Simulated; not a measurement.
We consider rock-salt ZnO (high-pressure phase), described by r²SCAN (plane waves, PAW).

Settings: plane-wave cutoff 560 eV, 14×14×14 k mesh, Fermi–Dirac smearing 0.01 eV, scalar-relativistic PAW data made under PBE.

Properties against volume:

```csv
V (Å³/atom),P (GPa),direct gap at Γ (eV),smallest gap on the k mesh (eV)
9.131,13.68,3.588,1.885
9.325,8.62,3.384,1.774
9.519,4.08,3.190,1.669
9.714,0.00,3.006,1.568
9.908,-3.66,2.831,1.472
10.102,-6.94,2.665,1.380
10.296,-9.88,2.506,1.291
```

The fundamental gap (1.57 eV at the equilibrium volume, with added k points) lies elsewhere than Γ–Γ.

Note: the relaxation could not lower the start's symmetry, so the cell can be a saddle point above a distorted one.
